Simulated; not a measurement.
# The (001) surface of rutile GeO2 in its 1x1 cell (cut with top plane Ge + 2 O, bottom plane Ge + 2 O), outermost plane spacing 1.45 Å in the ideal cut

These are r2SCAN, at the PBE geometry (plane waves to 500 eV, PAW) values and carry that method's errors.

Set-up: 27 atoms, Ge9O18, 11.6 Å thick at the start; mesh 6x6x1; 0.025 eV smearing; dipole correction on; single point; on the structure that PBE left under its start's symmetry; no spin, no spin-orbit, no U.

```yaml
surface energy (mean of both faces): 2.43 J/m^2
ionisation potential (bulk valence edge below the top vacuum level): 7.21 eV
electron affinity (the ionisation potential less the bulk band gap): 5.31 eV
gap_of_the_slab_on_its_k_mesh: 1.08 eV
highest_filled_level_below_the_top_vacuum_level: 7.35 eV
cost: roughly 2.4 core-minutes
```
